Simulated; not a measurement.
Start of a relaxation of (SrO)5/(BaO)15 rock salt (110) superlattice on SrO:

```yaml
crystal:
  lattice:
    - [3.67359, 0.00000, 0.00000]
    - [0.00000, 5.19525, 0.00000]
    - [0.00000, 0.00000, 40.42897]
  atoms:
    - { symbol: Sr, position: [0.00000, 0.00000, 0.00000] }
    - { symbol: O, position: [0.00000, 0.50000, 0.00000] }
    - { symbol: Sr, position: [0.50000, 0.50000, 0.04543] }
    - { symbol: O, position: [0.50000, 0.00000, 0.04543] }
    - { symbol: Sr, position: [0.00000, 0.00000, 0.09087] }
    - { symbol: O, position: [0.00000, 0.50000, 0.09087] }
    - { symbol: Sr, position: [0.50000, 0.50000, 0.13630] }
    - { symbol: O, position: [0.50000, 0.00000, 0.13630] }
    - { symbol: Sr, position: [0.00000, 0.00000, 0.18173] }
    - { symbol: O, position: [0.00000, 0.50000, 0.18173] }
    - { symbol: Ba, position: [0.50000, 0.50000, 0.23021] }
    - { symbol: O, position: [0.50000, 0.00000, 0.23021] }
    - { symbol: Ba, position: [0.00000, 0.00000, 0.28173] }
    - { symbol: O, position: [0.00000, 0.50000, 0.28173] }
    - { symbol: Ba, position: [0.50000, 0.50000, 0.33325] }
    - { symbol: O, position: [0.50000, 0.00000, 0.33325] }
    - { symbol: Ba, position: [0.00000, 0.00000, 0.38478] }
    - { symbol: O, position: [0.00000, 0.50000, 0.38478] }
    - { symbol: Ba, position: [0.50000, 0.50000, 0.43630] }
    - { symbol: O, position: [0.50000, 0.00000, 0.43630] }
    - { symbol: Ba, position: [0.00000, 0.00000, 0.48782] }
    - { symbol: O, position: [0.00000, 0.50000, 0.48782] }
    - { symbol: Ba, position: [0.50000, 0.50000, 0.53934] }
    - { symbol: O, position: [0.50000, 0.00000, 0.53934] }
    - { symbol: Ba, position: [0.00000, 0.00000, 0.59087] }
    - { symbol: O, position: [0.00000, 0.50000, 0.59087] }
    - { symbol: Ba, position: [0.50000, 0.50000, 0.64239] }
    - { symbol: O, position: [0.50000, 0.00000, 0.64239] }
    - { symbol: Ba, position: [0.00000, 0.00000, 0.69391] }
    - { symbol: O, position: [0.00000, 0.50000, 0.69391] }
    - { symbol: Ba, position: [0.50000, 0.50000, 0.74543] }
    - { symbol: O, position: [0.50000, 0.00000, 0.74543] }
    - { symbol: Ba, position: [0.00000, 0.00000, 0.79696] }
    - { symbol: O, position: [0.00000, 0.50000, 0.79696] }
    - { symbol: Ba, position: [0.50000, 0.50000, 0.84848] }
    - { symbol: O, position: [0.50000, 0.00000, 0.84848] }
    - { symbol: Ba, position: [0.00000, 0.00000, 0.90000] }
    - { symbol: O, position: [0.00000, 0.50000, 0.90000] }
    - { symbol: Ba, position: [0.50000, 0.50000, 0.95152] }
    - { symbol: O, position: [0.50000, 0.00000, 0.95152] }
```

The numbers are results of PBE (plane waves to 420 eV, PAW), not measurements. Spin–orbit coupling is left out. Its k-point mesh 7×5×1, Fermi–Dirac width 0.01 eV.

Held fixed: cell quantities a, b, angles; free forces relaxed under 0.02 eV/Å.

**Question.** What does it relax into, and how much energy is released?

**Answer.** The energy falls by 0.085 eV, and the end has space group Pmmm, which the start had and the run cannot lower.

```yaml
crystal:
  lattice:
    - [3.67359, 0.00000, 0.00000]
    - [0.00000, 5.19525, 0.00000]
    - [0.00000, 0.00000, 40.63573]
  atoms:
    - { symbol: Sr, position: [0.00000, 0.00000, 0.00042] }
    - { symbol: O, position: [0.00000, 0.50000, 0.00097] }
    - { symbol: Sr, position: [0.50000, 0.50000, 0.04571] }
    - { symbol: O, position: [0.50000, 0.00000, 0.04554] }
    - { symbol: Sr, position: [0.00000, 0.00000, 0.09087] }
    - { symbol: O, position: [0.00000, 0.50000, 0.09087] }
    - { symbol: Sr, position: [0.50000, 0.50000, 0.13602] }
    - { symbol: O, position: [0.50000, 0.00000, 0.13619] }
    - { symbol: Sr, position: [0.00000, 0.00000, 0.18132] }
    - { symbol: O, position: [0.00000, 0.50000, 0.18077] }
    - { symbol: Ba, position: [0.50000, 0.50000, 0.22987] }
    - { symbol: O, position: [0.50000, 0.00000, 0.22690] }
    - { symbol: Ba, position: [0.00000, 0.00000, 0.28087] }
    - { symbol: O, position: [0.00000, 0.50000, 0.28333] }
    - { symbol: Ba, position: [0.50000, 0.50000, 0.33305] }
    - { symbol: O, position: [0.50000, 0.00000, 0.33093] }
    - { symbol: Ba, position: [0.00000, 0.00000, 0.38420] }
    - { symbol: O, position: [0.00000, 0.50000, 0.38588] }
    - { symbol: Ba, position: [0.50000, 0.50000, 0.43619] }
    - { symbol: O, position: [0.50000, 0.00000, 0.43489] }
    - { symbol: Ba, position: [0.00000, 0.00000, 0.48753] }
    - { symbol: O, position: [0.00000, 0.50000, 0.48839] }
    - { symbol: Ba, position: [0.50000, 0.50000, 0.53931] }
    - { symbol: O, position: [0.50000, 0.00000, 0.53887] }
    - { symbol: Ba, position: [0.00000, 0.00000, 0.59087] }
    - { symbol: O, position: [0.00000, 0.50000, 0.59087] }
    - { symbol: Ba, position: [0.50000, 0.50000, 0.64242] }
    - { symbol: O, position: [0.50000, 0.00000, 0.64286] }
    - { symbol: Ba, position: [0.00000, 0.00000, 0.69420] }
    - { symbol: O, position: [0.00000, 0.50000, 0.69334] }
    - { symbol: Ba, position: [0.50000, 0.50000, 0.74554] }
    - { symbol: O, position: [0.50000, 0.00000, 0.74684] }
    - { symbol: Ba, position: [0.00000, 0.00000, 0.79753] }
    - { symbol: O, position: [0.00000, 0.50000, 0.79585] }
    - { symbol: Ba, position: [0.50000, 0.50000, 0.84868] }
    - { symbol: O, position: [0.50000, 0.00000, 0.85080] }
    - { symbol: Ba, position: [0.00000, 0.00000, 0.90086] }
    - { symbol: O, position: [0.00000, 0.50000, 0.89840] }
    - { symbol: Ba, position: [0.50000, 0.50000, 0.95186] }
    - { symbol: O, position: [0.50000, 0.00000, 0.95483] }
```
